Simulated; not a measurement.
A 65-atom cell of O interstitial in rock-salt TaN, charge 0, off equilibrium (a step of a relaxation). All values below come from PBE, PAW (plane waves to 420 eV). 4×4×4 shifted k-points, no spin polarisation. The relaxation began from host sites. No random moves were made, so the site's symmetry is held. Other starts of this defect can end lower.

```
65
Lattice="8.834 0.000 0.000 0.000 8.834 0.000 0.000 0.000 8.834" Properties=species:S:1:pos:R:3 pbc="T T T"
Ta     0.109     0.109     0.109
Ta    -0.112     2.119     2.119
Ta     2.119    -0.112     2.119
Ta     2.119     2.119    -0.112
N     -0.086    -0.086     2.340
N     -0.086     2.340    -0.086
N      2.340    -0.086    -0.086
N      1.937     1.937     1.937
Ta     0.064     0.064     4.580
Ta     0.064     2.046     6.561
Ta     2.046     0.064     6.561
Ta     2.156     2.156     4.470
N     -0.167    -0.167     6.793
N      0.169     2.325     4.300
N      2.325     0.169     4.300
N      2.325     2.325     6.457
Ta     0.064     4.580     0.064
Ta     0.064     6.561     2.046
Ta     2.156     4.470     2.156
Ta     2.046     6.561     0.064
N      0.169     4.300     2.325
N     -0.167     6.793    -0.167
N      2.325     4.300     0.169
N      2.325     6.457     2.325
Ta    -0.112     4.507     4.507
Ta     0.109     6.517     6.517
Ta     2.119     4.507     6.737
Ta     2.119     6.737     4.507
N     -0.086     4.286     6.712
N     -0.086     6.712     4.286
N      1.937     4.688     4.688
N      2.340     6.712     6.712
Ta     4.580     0.064     0.064
Ta     4.470     2.156     2.156
Ta     6.561     0.064     2.046
Ta     6.561     2.046     0.064
N      4.300     0.169     2.325
N      4.300     2.325     0.169
N      6.793    -0.167    -0.167
N      6.457     2.325     2.325
Ta     4.507    -0.112     4.507
Ta     4.507     2.119     6.737
Ta     6.517     0.109     6.517
Ta     6.737     2.119     4.507
N      4.286    -0.086     6.712
N      4.688     1.937     4.688
N      6.712    -0.086     4.286
N      6.712     2.340     6.712
Ta     4.507     4.507    -0.112
Ta     4.507     6.737     2.119
Ta     6.737     4.507     2.119
Ta     6.517     6.517     0.109
N      4.688     4.688     1.937
N      4.286     6.712    -0.086
N      6.712     4.286    -0.086
N      6.712     6.712     2.340
Ta     4.470     4.470     4.470
Ta     4.580     6.561     6.561
Ta     6.561     4.580     6.561
Ta     6.561     6.561     4.580
N      4.300     4.300     6.457
N      4.300     6.457     4.300
N      6.457     4.300     4.300
N      6.793     6.793     6.793
O      3.313     3.313     3.313
```

Task: Which atoms (counted from 1) feel the largest forces, and how much energy is released by the end of this relaxation?

Result: 
| atom | Fx | Fy | Fz | size (eV/Å) |
|---|---|---|---|---|
| N13 | 0.81 | 0.81 | -0.81 | 1.40 |
| N22 | 0.81 | -0.81 | 0.81 | 1.40 |
| N64 | -0.81 | -0.81 | -0.81 | 1.40 |
| N39 | -0.81 | 0.81 | 0.81 | 1.40 |
Relaxation lowers the energy by 2.18 eV.
